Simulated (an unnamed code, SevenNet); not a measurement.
## MoS₂ (R3m, No. 160, 3 atoms in the cell; start mp-1434; the layered 3R polytype, a known phase; the common 2H polytype has another space group): properties by level of theory

```tsv
level (code)	lattice parameter a (Å)	lattice parameter c (Å)
SevenNet-l3i5	3.189	[?]
LDA (unnamed code)	[?]	17.978
PBEsol (unnamed code)	3.143	[?]
```

Some entries are withheld; supply them.


- SevenNet-l3i5, lattice parameter c (Å): 22.706
- LDA (unnamed code), lattice parameter a (Å): 3.126
- PBEsol (unnamed code), lattice parameter c (Å): 18.853

Caveats: the relaxation could not lower the start's symmetry, so the cell can be a saddle point above a distorted one (SevenNet-l3i5, LDA, PBEsol). The unnamed code's density-functional and Hartree–Fock values are scalar-relativistic unless marked +SOC, with PAW data made under PBE.

The crystal itself was run without spin with LDA, PBEsol; a magnetic state was not tried in these runs.

Static lattice: no zero-point or thermal effects. Dispersion holds the layers together, and no dispersion correction was added at any of these levels, so c is far less reliable than a.

A start named mp-… is a Materials Project structure, which need not be a measured phase.
